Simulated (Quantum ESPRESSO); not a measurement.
Sensitivity of a calculation on Al3Mo8S16 (P-4m2, 27 atoms in the cell) to its settings

```xyz
27
Lattice="7.1807 0.0000 0.0000 0.0000 7.1807 0.0000 0.0000 0.0000 10.1431" Properties=species:S:1:pos:R:3 pbc="T T T"
Al     3.5903     3.5903     0.0000
Al     3.5903     0.0000     7.5760
Al     0.0000     3.5903     2.5671
Mo     3.5903     5.7437     3.6197
Mo     5.7437     3.5903     6.5235
Mo     3.5903     1.4369     3.6197
Mo     1.4369     3.5903     6.5235
Mo     0.0000     2.0835     8.6030
Mo     2.0835     0.0000     1.5401
Mo     0.0000     5.0972     8.6030
Mo     5.0972     0.0000     1.5401
S      3.5903     1.7983     1.2950
S      1.7983     3.5903     8.8482
S      3.5903     5.3824     1.2950
S      5.3824     3.5903     8.8482
S      0.0000     5.5001     6.2350
S      5.5001     0.0000     3.9082
S      0.0000     1.6806     6.2350
S      1.6806     0.0000     3.9082
S      3.5903     1.9344     6.2393
S      1.9344     3.5903     3.9039
S      3.5903     5.2463     6.2393
S      5.2463     3.5903     3.9039
S      0.0000     5.5175     1.1787
S      5.5175     0.0000     8.9644
S      0.0000     1.6632     1.1787
S      1.6632     0.0000     8.9644
```

Base run A: LDA (PZ), GBRV 1.5 ultrasoft (LDA) pseudopotentials (Quantum ESPRESSO 7.5), self-consistent single point.

Its settings: ecutwfc = 40 Ry; ecutrho = 320 Ry; occupations = smearing; smearing = marzari-vanderbilt; degauss = 0.0073499 Ry; potentials = {Al: al_lda_v1.uspp.F.UPF, Mo: mo_lda_v1.uspp.F.UPF, S: s_lda_v1.4.uspp.F.UPF}; K_POINTS = automatic 3 3 2 0 0 0; conv_thr = 1e-10 Ry.

The starting cell comes from a database of computed structures (which also holds hypothetical and non-ambient phases and stackings), without a prior relaxation at this level. Its lattice was rescaled by a random factor within 2.5 % of one. Spin polarisation is off; with an odd number of electrons in the cell that forces a metal, and a magnetic state may lie lower. In the base run, with a pressure of about -13 GPa the cell is away from its equilibrium volume at this level. In the base run, forces exceed 1 eV/Å.

ΔF is the free energy per atom less that of run A. A dash stands where there is no value to compare (another energy zero or no entropy term, no result, no spin, no clean gap, or a mesh too coarse for one). Total energies depend on the potentials, the functional and any Hubbard or dispersion term, so they are compared only between runs that share all of them.

Run A gave: pressure (GPa) -13.34; largest force (eV/Å) 1.424; k-points 6.

Runs:
- B: nosym: default → true
- C: degauss: 0.0073499 Ry → 0.0018375 Ry
- D: lattice scaled by 0.97; ecutwfc: 40 Ry → 24 Ry; ecutrho: 320 Ry → 192 Ry
- E: ecutwfc: 40 Ry → 32 Ry; ecutrho: 320 Ry → 256 Ry
- F: K_POINTS: automatic 3 3 2 0 0 0 → automatic 3 3 2 1 1 1
- G: nbnd: default → 113
- H: occupations: smearing → tetrahedra_lin; smearing: marzari-vanderbilt → default; degauss: 0.0073499 Ry → default
- I: pseudopotentials: {Al: al_lda_v1.uspp.F.UPF, Mo: mo_lda_v1.uspp.F.UPF, S: s_lda_v1.4.uspp.F.UPF} → {Al: al_pbe_v1.uspp.F.UPF, Mo: mo_pbe_v1.uspp.F.UPF, S: s_pbe_v1.4.uspp.F.UPF}; input_dft: default → vdw-df-ob86 [optB86b-vdW]
- J: conv_thr: 1e-10 Ry → 1e-05 Ry

Question: What does run F change against A?

Answer: The free energy is nearly the same (within 1 meV/atom), the pressure stays at -13.34 GPa and the largest force goes from 1.424 to 1.405 eV/Å.

Question: What does run D change against A?

Answer: The free energy falls by 24.4 meV/atom, the pressure goes from -13.34 to -4.84 GPa and the largest force goes from 1.424 to 0.259 eV/Å.

```
run  ΔF (meV/atom)  pressure (GPa)  largest force (eV/Å)  k-points
---  -------------  --------------  --------------------  --------
A             0.00          -13.34                 1.424         6
B             0.00          -13.34                 1.424        10
C            -0.05          -13.34                 1.426         6
D            -24.4           -4.84                 0.259         6
E              3.1          -13.61                 1.422         6
F             0.23          -13.34                 1.405         3
G             0.00          -13.34                 1.424         6
H              2.6          -13.33                 1.411         6
I                –           -8.70                 0.927         6
J             0.00          -13.35                 1.418         6
```
